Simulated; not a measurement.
**YN, point defects**

The parent structure is a 16-atom supercell of YN in the rock salt structure (space group Fm-3m, No. 225; a = 4.896 Å) at its relaxed geometry.

One neutral defect a cell, atoms relaxed at fixed cell.

Method: r2SCAN (plane waves to 500 eV, PAW, spin-orbit coupling left out).

```csv
variant,largest displacement of a host atom from its site in the perfect cell,pressure
perfect supercell,–,0.0 GPa
"H interstitial (started 1.91 Å from the nearest host atom), symmetric start",0.07 Å,1.5 GPa
"N vacancy, symmetric start",0.05 Å,1.0 GPa
"Zr on a Y site, symmetric start",0.08 Å,-5.2 GPa
```

The magnetic state is the one reached from the starting moments; the real material's order can differ, and small cells can't hold many antiferromagnetic ones. The cell is small, so the values are those of an ordered compound at a high defect concentration; dilute-limit values will differ. A case with no gap was solved on a k-mesh chosen for an insulator, which is coarse for it. The defect started on the symmetric site and kept its symmetry, so it may sit on a saddle. Starting moments died away, wholly or in part, for N vacancy and Zr on a Y site; another magnetic solution may exist.

The program is a first-principles code.
